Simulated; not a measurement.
A computed series for Cr3C2: pressure series

The parent structure is Cr₃C₂ (space group Cmcm, No. 63; non-magnetic; a cell from a computed database, its experimental status unchecked).

```xyz
10
Lattice="1.3929 -4.5561 0.0000 1.3929 4.5561 0.0000 0.0000 0.0000 6.8355" Properties=species:S:1:pos:R:3 pbc="T T T"
Cr     1.3929    -0.9024     1.7089
Cr     1.3929     0.9024     5.1266
Cr     1.3929    -3.2509     2.9397
Cr     1.3929     3.2509     3.8959
Cr     1.3929     3.2509     6.3574
Cr     1.3929    -3.2509     0.4781
C      1.3929     2.3081     1.7089
C      1.3929    -2.3081     5.1266
C      1.3929     0.0000     3.4178
C      1.3929     0.0000     0.0000
```

Cell and atoms are relaxed at each pressure.

Calculations: PBEsol/PAW, scalar-relativistic without spin-orbit coupling.

| variant | density | shortest interatomic distance |
|---|---|---|
| base | 6.89 g/cm³ | 3.652 bohr |
| pressure −2 GPa | 6.85 g/cm³ | 3.661 bohr |
| pressure −1 GPa | 6.87 g/cm³ | 3.656 bohr |
| pressure 0.3 GPa | 6.90 g/cm³ | 3.651 bohr |
| pressure 0.7 GPa | 6.91 g/cm³ | 3.649 bohr |
| pressure 1.5 GPa | 6.92 g/cm³ | 3.645 bohr |
| pressure 3 GPa | 6.95 g/cm³ | 3.639 bohr |
| pressure 5 GPa | 6.99 g/cm³ | 3.631 bohr |
| pressure 7.5 GPa | 7.04 g/cm³ | 3.621 bohr |
| pressure 10 GPa | 7.09 g/cm³ | 3.611 bohr |

Load acts through the strain it causes; cell and atoms are relaxed under it. Whether these cells are dynamically stable was not tested. Competing high-pressure phases were not computed. Seeded moments were not kept for the base. All final runs are without spin polarisation.
